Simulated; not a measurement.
A bare W wire along [111], 19 atoms a period, relaxed period 2.692 Å, atoms relaxed at each strain.

```
strain  energy (meV a period)  axial force (nN)
------  ---------------------  ----------------
-0.015                  +93.1             -7.66
+0.015                  +83.7             +6.43
```

The numbers are results of PBE (plane waves to 420 eV, PAW), not measurements. Mesh 1×1×22. No spin polarisation, so a magnetic state wasn't tested. Periodic along z alone, with about 11 Å of vacuum beside it. An idealised model, cut from the bulk lattice. Only distortions within the start's symmetry and period were free. Values not marked SOC lack spin–orbit coupling. Buckling under compression is shut out by symmetry and the short period. Energies are free energies at a Fermi–Dirac width of 0.05 eV, from the unstrained cell.

Largest distance between nuclei across the axis 10.1 Å.

Work out the axial stiffness dF/dε in two ways, and what it means for a modulus.

From the forces: (+6.43 − (-7.66))/0.030 = 470 nN. From the energies: (E₊ + E₋)/(ε² c) = 0.1768 eV/(0.015² × 2.692 Å) = 291.9 eV/Å = 468 nN. The two agree to within 1 %. A modulus needs an area, which is a convention at this size: a disc as wide as the nuclei (10.1 Å) gives 587 GPa, one 2.5 Å wider 377 GPa.
